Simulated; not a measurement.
A structure of ZrSe2 on ZrSe2 (ZrSe2 octahedral (1T)) off equilibrium:

```yaml
crystal:
  lattice:
    - [3.75505, 0.00000, 0.00000]
    - [-1.87752, 3.25197, 0.00000]
    - [0.00000, 0.00000, 27.42000]
  atoms:
    - { symbol: Se, position: [0.66667, 0.33333, 0.32823] }
    - { symbol: Zr, position: [0.00000, 0.00000, 0.38585] }
    - { symbol: Se, position: [0.33333, 0.66667, 0.44347] }
    - { symbol: Se, position: [0.66667, 0.33333, 0.55653] }
    - { symbol: Zr, position: [0.00000, 0.00000, 0.61415] }
    - { symbol: Se, position: [0.33333, 0.66667, 0.67177] }
```

These are PBE (plane waves to 420 eV, PAW) values and carry that method's errors. Scalar-relativistic, without spin–orbit coupling. Its k-point mesh 9×9×1, Fermi–Dirac width 0.01 eV. A dipole correction is on.

### Question
What forces act on the atoms (eV/Å, in the order given)?

### Answer
```csv
atom,Fx,Fy,Fz
Se1,0.000,0.000,-0.232
Zr2,0.000,0.000,-0.020
Se3,0.000,0.000,0.162
Se4,0.000,0.000,-0.162
Zr5,0.000,0.000,0.020
Se6,0.000,0.000,0.232
```
